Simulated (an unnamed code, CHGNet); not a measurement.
For Zr2Si (I4/mcm, No. 140, 6 atoms in the cell; start mp-1278), the machine-learned potential CHGNet 0.3.0 (trained on PBE and PBE+U data) gives:

| Quantity | Result |
|---|---|
| lattice parameter a | 6.536 Å |
| lattice parameter c | 5.514 Å |

Task: What does PBE-D3(BJ) in the unnamed code (PAW) give for the same quantities?

Result: 
- lattice constant a: 6.544 Å (goes up by 0.1 %)
- lattice parameter c: 5.254 Å (shrinks by 4.7 %)

Changes are worked out from the printed values.

Unless a cell is named, each level is at its own relaxed cell (CHGNet 0.3.0 19.63, PBE-D3(BJ) 18.75 Å³/atom).

Caveats: the relaxation could not lower the start's symmetry, so the cell can be a saddle point above a distorted one (CHGNet 0.3.0, PBE-D3(BJ)). The unnamed code's density-functional and Hartree–Fock values are scalar-relativistic unless marked +SOC, with PAW data made under PBE.

A start named mp-… is a Materials Project structure, which need not be a measured phase.

The unnamed code is a first-principles code.
